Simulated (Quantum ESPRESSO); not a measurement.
Output of a Quantum ESPRESSO run (abridged):

```
     Found identity + (  0.0000  0.5000  0.0000) symmetry
     This is a supercell, fractional translations are disabled
     Message from routine setup:
     using ibrav=0 with symmetry is DISCOURAGED, use correct ibrav instead
     G-vector sticks info
     --------------------
     sticks:   dense  smooth     PW     G-vecs:    dense   smooth      PW
     Sum        2317    1865    515               285017   203909   29345

     bravais-lattice index     =            0
     lattice parameter (alat)  =      10.1576  a.u.
     unit-cell volume          =    5964.4974 (a.u.)^3
     number of atoms/cell      =           16
     number of atomic types    =            2
     number of electrons       =       128.00
     number of Kohn-Sham states=           77
     kinetic-energy cutoff     =      40.0000  Ry
     charge density cutoff     =     200.0000  Ry
     scf convergence threshold =      1.0E-09
     mixing beta               =       0.4000
     number of iterations used =            8  local-TF  mixing
     Exchange-correlation=  SLA  PW   PBX  PBC
                           (   1   4   3   4   0   0   0)

     crystal axes: (cart. coord. in units of alat)
               a(1) = (   1.000000   0.000000   0.000000 )
               a(2) = (   0.000000   1.414214   0.000000 )
               a(3) = (   0.000000   0.000000   4.024211 )

     reciprocal axes: (cart. coord. in units 2 pi/alat)
               b(1) = (  1.000000  0.000000  0.000000 )
               b(2) = (  0.000000  0.707107  0.000000 )
               b(3) = (  0.000000  0.000000  0.248496 )

     ./k_pbe_v1.4.uspp.F.UPF
     Pseudo is Ultrasoft + core correction, Zval =  9.0
     Using radial grid of  841 points,  6 beta functions with:
     Q(r) pseudized with  6 coefficients,  rinner =    1.500   1.500   1.500
                                                       1.500   1.500

     ./f_pbe_v1.4.uspp.F.UPF
   [... lines left out ...]
        11        F      tau(  11) = (   0.5000000   0.8838835   1.8375152  )
        12        F      tau(  12) = (   0.0000000   0.5303301   1.4883183  )
        13        F      tau(  13) = (   0.0000000   0.5303301   2.1866960  )
        14        F      tau(  14) = (   0.5000000   0.8838835   2.5358929  )
        15        F      tau(  15) = (   0.5000000   0.1767767   2.5358929  )
        16        F      tau(  16) = (   0.0000000   1.2374369   2.1866960  )

     number of k points=     4  Marzari-Vanderbilt smearing, width (Ry)=  0.0147
                       cart. coord. in units 2pi/alat
        k(    1) = (   0.0000000   0.0000000   0.0000000), wk =   0.3333333
        k(    2) = (   0.0000000  -0.3535534   0.0000000), wk =   0.3333333
        k(    3) = (   0.3333333   0.0000000   0.0000000), wk =   0.6666667
        k(    4) = (   0.3333333  -0.3535534   0.0000000), wk =   0.6666667

     Dense  grid:   285017 G-vectors     FFT dimensions: (  45,  72, 192)

     Smooth grid:   203909 G-vectors     FFT dimensions: (  45,  60, 180)

     Initial potential from superposition of free atoms

     starting charge     123.9727, renormalised to     128.0000

     negative rho (up, down):  7.647E-04 0.000E+00
     Self-consistent Calculation

     iteration #  1     ecut=    40.00 Ry     beta= 0.40
     Davidson diagonalization with overlap
     ethr =  1.00E-02,  avg # of iterations =  6.0

     negative rho (up, down):  4.831E-08 0.000E+00

     total energy              =    -846.52060523 Ry
     estimated scf accuracy    <       1.55994637 Ry

     iteration #  2     ecut=    40.00 Ry     beta= 0.40
     Davidson diagonalization with overlap
     ethr =  1.22E-03,  avg # of iterations =  4.0

     total energy              =    -846.65839871 Ry
     estimated scf accuracy    <       0.62507299 Ry

     iteration #  3     ecut=    40.00 Ry     beta= 0.40
     Davidson diagonalization with overlap
     ethr =  4.88E-04,  avg # of iterations =  9.0

     negative rho (up, down):  9.450E-08 0.000E+00

     total energy              =    -846.54944718 Ry
     estimated scf accuracy    <       0.26618949 Ry

   [... 19 blocks of this kind left out ...]

     iteration # 23     ecut=    40.00 Ry     beta= 0.40
     Davidson diagonalization with overlap
     ethr =  2.90E-12,  avg # of iterations =  2.0

     negative rho (up, down):  6.470E-04 0.000E+00

     total energy              =    -846.61663559 Ry
     estimated scf accuracy    <          2.2E-09 Ry

     iteration # 24     ecut=    40.00 Ry     beta= 0.40
     Davidson diagonalization with overlap
     ethr =  1.73E-12,  avg # of iterations =  2.0

     negative rho (up, down):  6.446E-04 0.000E+00
     End of self-consistent calculation

          k = 0.0000 0.0000 0.0000 ( 25483 PWs)   bands (ev):

   -30.5824 -30.5816 -30.5584 -30.5583 -29.5532 -29.4984 -29.4983 -29.4966
   -22.4607 -22.4606 -22.4599 -22.4502 -21.4800 -21.4798 -21.4753 -21.4752
   -14.2557 -14.2556 -14.1310 -14.1310 -14.1079 -14.1029 -14.0257 -14.0232
   -14.0033 -13.9922 -13.9471 -13.9471 -13.2466 -13.1546 -13.1545 -13.0996
   -13.0994 -13.0225 -12.9772 -12.9769 -12.9769 -12.9654 -12.9142 -12.8609
    -4.1649  -4.1649  -4.1516  -4.1470  -4.0150  -4.0149  -3.9766  -3.9593
    -3.9171  -3.8414  -3.8413  -3.8189  -3.1642  -3.1641  -3.1028  -3.0886
    -3.0672  -3.0670  -3.0339  -3.0338  -3.0167  -3.0166  -2.8892  -2.8817
     1.6146   1.7966   2.6264   3.4161   3.5802   3.9591   3.9594   4.3786
     4.3791   4.6820   4.6881   4.8730   4.8730

          k = 0.0000-0.3536 0.0000 ( 25500 PWs)   bands (ev):

   -30.5705 -30.5705 -30.5700 -30.5700 -29.5318 -29.5318 -29.4915 -29.4915
   -22.4610 -22.4610 -22.4542 -22.4542 -21.4779 -21.4779 -21.4776 -21.4776
   -14.1564 -14.1564 -14.1507 -14.1507 -14.1120 -14.1120 -14.1004 -14.1004
   -13.9757 -13.9757 -13.9697 -13.9697 -13.2025 -13.2025 -13.0748 -13.0748
   -13.0689 -13.0689 -13.0092 -13.0092 -12.9404 -12.9404 -12.9329 -12.9329
    -4.1040  -4.1040  -4.0949  -4.0949  -4.0459  -4.0459  -4.0405  -4.0405
    -3.8925  -3.8925  -3.8166  -3.8166  -3.0921  -3.0921  -3.0833  -3.0833
    -3.0533  -3.0533  -3.0481  -3.0481  -3.0138  -3.0138  -2.9901  -2.9901
     2.3738   2.3738   2.4433   2.4433   3.3384   3.3384   4.1137   4.1137
     4.2982   4.2982   5.1409   5.1410   5.2959

   [... 2 blocks of this kind left out ...]

     the Fermi energy is    -0.1813 ev

!    total energy              =    -846.61663559 Ry
     estimated scf accuracy    <          7.6E-10 Ry
     smearing contrib. (-TS)   =      -0.00000000 Ry
     internal energy E=F+TS    =    -846.61663559 Ry

     The total energy is F=E-TS. E is the sum of the following terms:
     one-electron contribution =   -4553.49392930 Ry
     hartree contribution      =    2310.49431181 Ry
     xc contribution           =    -148.22852422 Ry
   [... lines left out ...]
     atom    5 type  1   force =     0.00000000   -0.00000177   -0.00303112
     atom    6 type  1   force =     0.00000000   -0.00000305    0.01075126
     atom    7 type  1   force =     0.00000000    0.00000287    0.01074815
     atom    8 type  1   force =     0.00000000    0.00000097   -0.00303262
     atom    9 type  2   force =     0.00000000    0.00000017    0.00655085
     atom   10 type  2   force =     0.00000000   -0.00000050   -0.01102999
     atom   11 type  2   force =     0.00000000   -0.00000005   -0.01102969
     atom   12 type  2   force =     0.00000000   -0.00000049    0.00654944
     atom   13 type  2   force =     0.00000000   -0.00000007    0.01102833
     atom   14 type  2   force =     0.00000000   -0.00000054   -0.00655050
     atom   15 type  2   force =     0.00000000    0.00000009   -0.00655047
     atom   16 type  2   force =     0.00000000    0.00000000    0.01102843

     Total force =     0.034016     Total SCF correction =     0.000085

     negative rho (up, down):  6.446E-04 0.000E+00
          total   stress  (Ry/bohr**3)                   (kbar)     P=       -6.32
  -0.00009696   0.00000000   0.00000000          -14.26        0.00        0.00
   0.00000000   0.00000591   0.00000000            0.00        0.87        0.00
   0.00000000   0.00000000  -0.00003784            0.00        0.00       -5.57

   JOB DONE.
```

Problem. What input produced this log?

Solution. Other spellings and defaults could give the same log, and not every line can be read from it. The input that was run (DFT, PBE, plane waves, GBRV 1.5 ultrasoft (PBE) pseudopotentials):

```fortran
&CONTROL
    calculation = 'scf'
    prefix = 'run'
    outdir = './tmp/'
    pseudo_dir = './'
    tprnfor = .true.
    tstress = .true.
/
&SYSTEM
    ibrav = 0
    nat = 16
    ntyp = 2
    ecutwfc = 40
    ecutrho = 200
    occupations = 'smearing'
    smearing = 'marzari-vanderbilt'
    degauss = 0.0147
/
&ELECTRONS
    conv_thr = 1.0d-9
    mixing_beta = 0.4
    mixing_mode = 'local-TF'
/
ATOMIC_SPECIES
K     39.0983  k_pbe_v1.4.uspp.F.UPF
F     18.9984  f_pbe_v1.4.uspp.F.UPF
ATOMIC_POSITIONS {angstrom}
K     0.0000000000    4.7510418750    9.8769934035
K     2.6875950000    2.8506251250    7.9999936869
K     2.6875950000    6.6514586250    7.9999936869
K     0.0000000000    0.9502083750    9.8769934035
K     0.0000000000    0.9502083750   13.6309063131
K     2.6875950000    6.6514586250   11.7539065965
K     2.6875950000    2.8506251250   11.7539065965
K     0.0000000000    4.7510418750   13.6309063131
F     0.0000000000    6.6514586250    7.9999936869
F     2.6875950000    0.9502083750    9.8769934035
F     2.6875950000    4.7510418750    9.8769934035
F     0.0000000000    2.8506251250    7.9999936869
F     0.0000000000    2.8506251250   11.7539065965
F     2.6875950000    4.7510418750   13.6309063131
F     2.6875950000    0.9502083750   13.6309063131
F     0.0000000000    6.6514586250   11.7539065965
K_POINTS {automatic}
3 2 1  0 0 0
CELL_PARAMETERS {angstrom}
   5.3751900000     0.0000000000     0.0000000000
   0.0000000000     7.6016670000     0.0000000000
   0.0000000000     0.0000000000    21.6309000000
```

The starting cell comes from a database of computed structures (which also holds hypothetical and non-ambient phases and stackings), without a prior relaxation at this level. The slab is a (110) cut of rock-salt KF, and its faces are unrelaxed. Its lattice was rescaled in the plane by a random factor within 2.5 % of one. Spin polarisation is off, which suits this closed-shell ionic slab; a gap of a slab can lie between surface states.
